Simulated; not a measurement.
Take RuO2 in the rutile structure (space group P4_2/mnm, No. 136; a = 4.5234 Å, c = 3.1190 Å) as the base. Axes: x, y, z lie along a, b, c of the conventional cell.

(Cell as relaxed with PBE.)

Levels (PAW): PBE (420 eV, no SOC); r2SCAN (500 eV, without spin-orbit coupling).

Each level relaxes its own structure.

```csv
base,PBE,r2SCAN
volume per atom,10.64 Å³,10.39 Å³
lattice parameter a,8.548 bohr,8.466 bohr
band gap,zero,zero
```

One thing is altered: uniaxial stress, 0.5 GPa compression along z, with the cell and atoms free to relax against it.

| quantity | PBE | r2SCAN |
|---|---|---|
| volume per atom | 10.63 Å³ | 10.39 Å³ |
| energy relative to the base (free energy F) | 0.0 meV/atom | 0.0 meV/atom |
| band gap | zero | zero |

PBE's volume per atom lies 0.24 Å³ above r2SCAN's (2.3 %); the two agree on the energy relative to the base and band gap. Neither level is exact; r2SCAN is the comparison here, not a measurement.

Without a gap, meshes like the base's 10×10×15 leave anisotropic stresses uncertain by several tenths of a GPa, and small strain energies with them. Load acts through the strain it causes; cell and atoms are relaxed under it. Stability under load was not tested beyond the relaxation. Starting moments died away, wholly or in part, for the base; another magnetic solution may exist. No Hubbard U is applied, and correlation can decide whether such a compound is a metal. All final runs are without spin polarisation.
